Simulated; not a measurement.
The parent structure is BaTiO₃ (space group R3m, No. 160; a = 5.680 Å, c = 6.995 Å (hexagonal axes)).

All numbers come from DFT with r2SCAN, PAW potentials and a 500 eV plane-wave cutoff, no spin-orbit coupling, earlier PAW set.

Before the change:

The gap between the host's bands is 2.87 eV and the gap character comes out as indirect, T → Γ.

One thing is altered: 1.30 holes added to each cell, a density of 2.0×10^22 cm⁻³, with a uniform compensating background at fixed cell and a 300 K Fermi–Dirac width.

### Question
Estimate the effect on the gap between the host's bands, gap character, Fermi level from band edge and largest internal atomic displacement.

### Answer
The gap between the host's bands falls by 0.235 eV, from 2.87 eV to 2.63 eV; the gap character stays indirect, T → Γ; the Fermi level relative to the doped band's edge (positive inside the band; to 0.05 eV) comes out as +0.35 eV; the largest internal atomic displacement amounts to 0.116 Å.

Charged cell with a jellium background: band edges are those of the host's band count, energies are not comparable with the neutral cell, and many-body gap narrowing is missing. Stability against distortions was not tested. The final runs are not spin-polarised. This is not the structure that BaTiO3 has at room temperature and ambient pressure.
